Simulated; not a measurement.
## Several settings converged on a (110) slab of NbN (cut from a parent of space group no. 187; 12 atoms in the cell)

```yaml
crystal:
  lattice:
    - [2.89097, 0.00000, 0.00000]
    - [0.00000, 5.13230, 0.00000]
    - [0.00000, 0.00000, 21.40779]
  atoms:
    - { symbol: Nb, position: [0.50000, 0.66667, 0.32698] }
    - { symbol: N, position: [0.00000, 0.33333, 0.32698] }
    - { symbol: Nb, position: [0.50000, 0.16667, 0.39619] }
    - { symbol: N, position: [0.00000, 0.83333, 0.39619] }
    - { symbol: Nb, position: [0.50000, 0.66667, 0.46540] }
    - { symbol: N, position: [0.00000, 0.33333, 0.46540] }
    - { symbol: Nb, position: [0.50000, 0.16667, 0.53460] }
    - { symbol: N, position: [0.00000, 0.83333, 0.53460] }
    - { symbol: Nb, position: [0.50000, 0.66667, 0.60381] }
    - { symbol: N, position: [0.00000, 0.33333, 0.60381] }
    - { symbol: Nb, position: [0.50000, 0.16667, 0.67302] }
    - { symbol: N, position: [0.00000, 0.83333, 0.67302] }
```

Base method: PBEsol, default PAW files made with PBE (plane waves).

Base settings: basis.ecutwfc = 30.9 Ry; kpoints.mp_grid.grid = 6 3 1; hamiltonian.xc = pbesol; hamiltonian.pseudopotentials = {kind: paw} (the program's default PAW files); scf.occupations.method = gaussian; scf.occupations.width = 0.0073 Ry.

The count of work is k-points × plane waves × bands × iterations; it is no time. 

**The vacuum**

The mesh stays at the base's, so the ladder's end is converged at best in this setting alone.

Only quantities that move along the ladder and can be compared are tabulated.

```csv
vacuum between outermost atoms (Å),free energy less the last step's (meV/atom),largest difference of a force vector from the last step's (eV/Å),count of work / last
3.0,-87.63,1.409,0.25
4.0,-22.43,0.400,0.27
5.0,-7.04,0.174,0.33
6.0,-2.06,0.047,0.36
7.0,-0.65,0.013,0.39
8.0,-0.28,0.005,0.42
10.0,-0.02,0.001,0.46
12.0,-0.03,0.000,0.52
14.0,0.00,0.000,0.57
17.0,-0.01,0.000,0.65
20.0,-0.01,0.000,0.73
25.0,-0.02,0.000,0.87
30.0,0.00,0.000,1.0
```

Smallest vacuum between outermost atoms (Å) that holds the free energy within 1 meV/atom of the last step, with all finer ones: 7.0, at 0.39 of the last step's count of work; the step before is off by 2.1 meV/atom.

Smallest vacuum between outermost atoms (Å) that holds the forces within 0.02 eV/Å of the last step, with all finer ones: 7.0, at 0.39 of the last step's count of work; the step before is off by 0.047 eV/Å.

**The plane-wave cutoff**

The mesh stays at the base's, so the ladder's end is converged at best in this setting alone.

Only quantities that move along the ladder and can be compared are tabulated.

```csv
basis.ecutwfc,free energy less the last step's (meV/atom),largest difference of a force vector from the last step's (eV/Å),count of work / last
15.4 Ry,2117.86,0.565,0.14
18.4 Ry,712.84,0.106,0.16
21.7 Ry,189.25,0.092,0.21
26.1 Ry,25.93,0.009,0.28
30.9 Ry,2.68,0.000,0.35
37.1 Ry,0.29,0.000,0.47
46.3 Ry,0.10,0.000,0.65
61.7 Ry,0.00,0.000,1.0
```

Coarsest basis.ecutwfc that holds the forces within 0.02 eV/Å of the last step, with all finer ones: 26.1 Ry, at 0.28 of the last step's count of work; the step before is off by 0.092 eV/Å.

Coarsest basis.ecutwfc that holds the free energy within 2 meV/atom of the last step, with all finer ones: 37.1 Ry; the step before is off by 2.7 meV/atom.

On the base run: the starting cell comes from a database of computed structures (which also holds hypothetical and non-ambient phases and stackings), without a prior relaxation at this level. The slab is cut from that crystal, and its faces are unrelaxed. Its lattice was rescaled by up to half a per cent. Spin polarisation is off. In the base run, forces exceed 1 eV/Å. Without a gap this mesh is coarse (it stands for a supercell whose shortest in-plane vector is 15 Å).

Left out of this page: 1 run of the series outside the window shown, repeating another row's setting, or not comparable.

Keys are those of the program.
